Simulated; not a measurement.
**MnSi: response to strain**

Consider MnSi (space group P2_13, No. 198; a = 4.518 Å; ferromagnetic). Axes: x, y, z lie along the cube axes.

Strains are applied to the cell and any free atomic positions relax.

Level of theory: PBE, PAW, cutoff 420 eV, no spin-orbit coupling, earlier PAW set.

Candidates:
(a) uniaxial strain ε_zz = +0.24 %
(b) tensor shear ε_xz = +3.60 %
(c) strain tensor (xx, yy, zz, yz, xz, xy) = (+1.49, −2.48, +0.13, −0.82, −0.27, +0.59) %
(d) isotropic strain −0.35 %
(e) uniaxial strain ε_xx = +1.10 %

Notes on the quantities. energy relative to the base: free energy F.

### Question
Order them by energy relative to the base, highest first.

### Answer
(b) tensor shear ε_xz = +3.60 % (+27 meV/atom), (c) strain tensor (xx, yy, zz, yz, xz, xy) = (+1.49, −2.48, +0.13, −0.82, −0.27, +0.59) % (+11 meV/atom), (e) uniaxial strain ε_xx = +1.10 % (+1.7 meV/atom), (d) isotropic strain −0.35 % (+0.8 meV/atom), (a) uniaxial strain ε_zz = +0.24 % (+0.1 meV/atom)

The magnetic state is the one reached from the starting moments; the real material's order can differ, and small cells can't hold many antiferromagnetic ones. Without a gap, meshes like the base's 10×10×10 leave anisotropic stresses uncertain by several tenths of a GPa, and small strain energies with them. No phonon test of stability was made.
